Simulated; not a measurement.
BP under load (space group R3m), PBE with spin-orbit coupling, rigid bands run with an electronic-structure code. Condition of this run: biaxial stress in (111) of 12 GPa (compression positive) (the target of the relaxation). Band gap 0.98 eV, N_c = 6.20e19 cm⁻³ and N_v = 1.38e19 cm⁻³ at 300 K, direction-averaged conductivity masses of 0.354 mₑ (electrons) and 0.379 mₑ (holes). Take k_BT = 0.02585 eV.

Q: Find the intrinsic carrier density and the intrinsic Fermi level.

A: n_i = √(N_c N_v) exp(−E_g/2k_BT) = 2.93e19 × exp(−18.95) = 1.7e11 cm⁻³. The level lies (k_BT/2) ln(N_v/N_c) = -19 meV from mid-gap (positive towards the conduction band). Each 0.1 eV added to the gap lowers n_i by a factor of 6.9.

Q: What built-in voltage has an abrupt junction with N_A = 1e16 and N_D = 1e18 cm⁻³, all dopants ionised?

A: V_bi = E_g/e − (k_BT/e) ln(N_c N_v/(N_A N_D)) = 0.98 − 0.02585 × 11.36 = 0.69 V, for the computed gap.

Q: What thermal injection velocity √(2k_BT/πm) limits a ballistic channel?

A: 9.04e6 cm/s for electrons and 8.74e6 cm/s for holes, a ratio of √(m_h/m_e) = 1.03, for dilute carriers and the direction-averaged masses. Under this load both masses depend on direction: in the (111) plane holes are lighter than electrons, along [111] heavier, so the order of the two velocities depends on how the channel runs.

Rigid bands with the computed gap, which PBE typically makes too small, so that n_i comes out too high; masses take one relaxation time for all states. Geometry: cell and atoms relaxed with PBEsol.
